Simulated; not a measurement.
**Ta2O5: pressure series**

Take Ta₂O₅ (space group Pmmm, No. 47; a = 3.6700 Å, b = 3.8590 Å, c = 6.4332 Å; relaxed with PBEsol from a computed database's cell, its experimental status unchecked) as the base. This small, highly symmetric cell is an idealised model: its narrow gaps don't stand for real Ta₂O₅, a wide-gap insulator with more distorted structures.

Cell and atoms are relaxed at each pressure and stay in Pmmm; no lower-symmetry distortions were tried.

Levels (PAW): PBEsol (420 eV, spin-orbit coupling left out); HSE06 (420 eV, without spin-orbit coupling).

Band gaps by level, all at the geometries relaxed with PBEsol:

```
case               PBEsol    HSE06
----------------  -------  -------
base              0.32 eV  1.58 eV
pressure −1 GPa   0.32 eV  1.57 eV
pressure 0.3 GPa  0.32 eV  1.58 eV
pressure 0.7 GPa  0.33 eV  1.58 eV
pressure 1.5 GPa  0.33 eV  1.58 eV
pressure 3 GPa    0.33 eV  1.59 eV
pressure 5 GPa    0.34 eV  1.61 eV
pressure 7.5 GPa  0.35 eV  1.62 eV
```

Single points use the geometry relaxed with PBEsol. HSE06 gaps are upper bounds (no full band path). Spin-orbit coupling, missing from the scalar runs, can matter with Ta. Load acts through the strain it causes; cell and atoms are relaxed under it. No phonon test of stability was made. No other phases were tried under pressure.
